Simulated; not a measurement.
## Energy of TiTe2 (space group No. 136) less that of TiTe2 (space group No. 164), by level of theory

The No. 136 cell is a hypothetical rutile-type structure; No. 164 is the layered 1T phase. No measured value is used here.

Question: Put these levels in order of the energy of TiTe2 (space group No. 136) less that of TiTe2 (space group No. 164) that they give for TiTe2, smallest first: PBE, PBE-D3(BJ), PBEsol.

Answer: PBE (122 meV/atom), PBEsol (128 meV/atom), PBE-D3(BJ) (154 meV/atom)

Each level is taken at its own relaxed cell. The program's density-functional and Hartree–Fock values are scalar-relativistic unless marked +SOC, with PAW data made under PBE.
